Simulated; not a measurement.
A structure of tetragonal ZrO2 (0 0 1) on alpha cristobalite (0 0 1), 1 Ti on Zr sites at each interface, 2 anions of the cut taken off so that formal charges cancel (film strained to the substrate, faces as cut) off equilibrium:

```
CELL_PARAMETERS angstrom
      5.08305     0.00000     0.05582
      0.00000     5.08305     0.14318
     -0.51751     0.84617    29.04040
ATOMIC_POSITIONS crystal
  Si 0.24193 0.23624 0.14937
  Si 0.83869 0.84398 0.02478
  Si 0.74043 0.32200 0.08737
  Si 0.29915 0.71353 0.21172
  O  0.33977 0.43618 0.18706
  O  0.45015 0.24632 0.10630
  O  0.72975 0.60776 0.05824
  O  0.95470 0.33050 0.12860
  O  0.21674 0.93760 0.17140
  O  0.83269 0.10762 0.05127
  Si 0.27974 0.20139 0.40089
  Si 0.79858 0.74934 0.27474
  Si 0.76635 0.22940 0.33787
  Si 0.38225 0.69482 0.46062
  O  0.38377 0.46798 0.42330
  O  0.50340 0.11969 0.36406
  O  0.70548 0.51228 0.31053
  O  0.00538 0.26695 0.37378
  O  0.07152 0.67207 0.24989
  O  0.22449 0.95466 0.43826
  O  0.57445 0.79924 0.23464
  O  0.84790 0.01968 0.30016
  Ti 0.65162 0.61977 0.53963
  Zr 0.14050 0.18938 0.55404
  Zr 0.67106 0.06019 0.63355
  Zr 0.22282 0.56349 0.64645
  O  0.66407 0.79647 0.47964
  O  0.82078 0.34005 0.52081
  O  0.34550 0.89052 0.60325
  O  0.96476 0.32678 0.60935
  O  0.28073 0.55540 0.51057
  O  0.84946 0.87280 0.57029
  O  0.45375 0.38826 0.58859
  Zr 0.72754 0.53710 0.72938
  Zr 0.23124 0.06573 0.74112
  Zr 0.72497 0.02706 0.84040
  Zr 0.17642 0.54401 0.82197
  O  0.41511 0.79560 0.69911
  O  0.99156 0.29787 0.69833
  O  0.43396 0.86353 0.80048
  O  0.92635 0.27926 0.78872
  O  0.89167 0.77437 0.66825
  O  0.48759 0.29843 0.68006
  O  0.94876 0.78844 0.76915
  O  0.41360 0.38542 0.76735
  Ti 0.81639 0.53302 0.92759
  Zr 0.25795 0.11237 0.91678
  O  0.57568 0.84367 0.90438
  O  0.93864 0.32811 0.87713
  O  0.08078 0.35502 0.96052
  O  0.05168 0.82203 0.87105
  O  0.42966 0.29360 0.85871
  O  0.95061 0.82768 0.97535
  O  0.56457 0.32202 0.94915
```

Level of theory: PBE (plane waves to 420 eV, PAW). Scalar-relativistic, without spin–orbit coupling; the runs are not spin-polarised. Its k-point mesh 5×5×1, Fermi–Dirac width 0.05 eV.

Q: What forces act on the atoms (eV/Å, in the order given), and what is the pressure?

A: 
```
atom      Fx      Fy      Fz
----  ------  ------  ------
Si1    0.056   0.061  -0.053
Si2    0.289   0.112  -1.100
Si3   -0.023  -0.102  -0.277
Si4    0.010   0.052   0.197
O5     0.024  -0.014  -0.011
O6     0.009   0.032   0.063
O7    -0.030   0.084   0.095
O8     0.036   0.045   0.017
O9    -0.002   0.083  -0.086
O10    0.048  -0.033   0.213
Si11   0.073   0.066   0.445
Si12  -0.083  -0.009   0.385
Si13  -0.045  -0.086   0.552
Si14   0.188  -0.233   0.575
O15   -0.111  -0.251  -0.381
O16    0.110  -0.007  -0.259
O17   -0.004   0.143  -0.230
O18   -0.161   0.039  -0.275
O19    0.106  -0.029  -0.158
O20   -0.086   0.252  -0.128
O21   -0.114   0.026  -0.165
O22    0.056  -0.148  -0.239
Ti23   0.412  -0.291   0.607
Zr24  -0.416   0.118   1.162
Zr25   0.004  -0.115   0.368
Zr26  -0.227  -0.071   0.437
O27   -0.326   0.119  -0.207
O28    0.136  -0.012   0.017
O29    0.198   0.145  -0.188
O30    0.110  -0.267  -0.361
O31    0.074   0.190  -0.282
O32    0.054   0.096  -0.266
O33   -0.200  -0.002  -0.221
Zr34  -0.035  -0.011  -0.128
Zr35  -0.207   0.224  -0.024
Zr36  -0.179   0.356  -0.360
Zr37   0.239  -0.090  -0.609
O38   -0.015  -0.062  -0.017
O39    0.010   0.163   0.240
O40    0.189  -0.071   0.240
O41    0.009   0.006   0.345
O42    0.045   0.044  -0.161
O43    0.039   0.102  -0.233
O44    0.164  -0.157   0.121
O45    0.053  -0.279  -0.070
Ti46  -0.147  -0.819  -0.266
Zr47   0.239   0.714  -0.620
O48   -0.186   0.001   0.056
O49    0.000  -0.060   0.267
O50   -0.176   0.014  -0.160
O51   -0.223   0.062  -0.007
O52    0.029  -0.177   0.272
O53   -0.278   0.067   0.861
O54    0.267  -0.018   0.006
```

Pressure: -0.91 GPa.
